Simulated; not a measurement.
Band offset of Si/GaP (110) on Si by the potential line-up, from a (110) superlattice of 4 layers of Si and 4 of GaP (both in the zinc blende type), in-plane lattice that of Si; the cell holds Si8Ga4P4. Offsets are the edge of GaP less that of Si.

Levels used, each named beside its values: PBE (plane waves to 420 eV, PAW); HSE06 (plane waves to 420 eV, PAW). Geometries and values that name no level are of the first. Spin–orbit coupling is left out; PBE gaps are too small against experiment. Its k-point mesh 6×5×2, Fermi–Dirac width 0.01 eV. HSE06 ran on meshes of its own (5×4×5); its edges and gaps are taken over the mesh and over extra points off it, mostly where PBE has its edges.

| quantity (eV) | Si | GaP |
|---|---|---|
| valence edge over the bulk's mean potential (HSE06) | 4.333 | 3.038 |
| conduction edge over the same (HSE06) | 5.494 | 5.296 |

In the superlattice the mean electrostatic potential energy in GaP lies +0.864 eV against that in Si (PBE).

Task: Work out the offsets and the type of alignment.

Result: Valence: 3.038 − (4.333) + (+0.864) = -0.43 eV. Conduction: 5.296 − (5.494) + (+0.864) = +0.67 eV. The junction is type I (straddling).
